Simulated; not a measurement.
Consider the formation energy of GaAs (zinc blende, F-43m) from the elements. Reaction: Ga (Cmce) + As (R-3m) → GaAs (zinc blende). Negative: the products are lower in energy. The value is per atom of the solid.

GaAs (zinc blende, F-43m), 2 atoms in the cell. Conventional cell: a = b = c = 5.675 Å, α = β = γ = 90.00°.

Method: PAW, neutral cells at 0 K with nuclei at rest, on structures from PBE+D3(BJ). The program runs with its default PAW set. Other levels take these structures. HSE06 runs on coarser k-point meshes, mended by the PBE difference between the two meshes. Some cells are metallic or hold partly filled levels, where a hybrid on a coarse mesh is less sure. The lattices are those relaxed with PBE+D3(BJ), so at other levels the solids can be strained, which adds to the spread. A dispersion term (D3(BJ), or D4 for r2SCAN) was computed beside these levels and is taken off wherever the name lacks it.

Measured enthalpy at 298 K, from tabulated formation enthalpies: -0.37 eV/atom (as tabulated in Zhang and co-workers, 2018, doi:10.1038/s41524-018-0065-z). It holds thermal and zero-point parts that the computed values lack, which would shift all levels alike, taken here as about 0.04 eV/atom at most.

How far does each level (PBE, LDA, PBEsol, RPBE, r2SCAN, HSE06) fall from the measured value, and which comes closest?


| Method | computed (eV/atom) | computed less measured |
|---|---|---|
| PBE | -0.36 | 0.01 |
| RPBE | -0.38 | -0.01 |
| LDA | -0.32 | 0.05 |
| PBEsol | -0.32 | 0.05 |
| r2SCAN | -0.47 | -0.10 |
| HSE06 | -0.48 | -0.11 |

PBE and RPBE come closest, both within about 0.01 eV/atom as the numbers stand, but a common shift within 0.04 eV/atom could part them or put LDA or PBEsol first; HSE06 misses by 0.11 eV/atom.
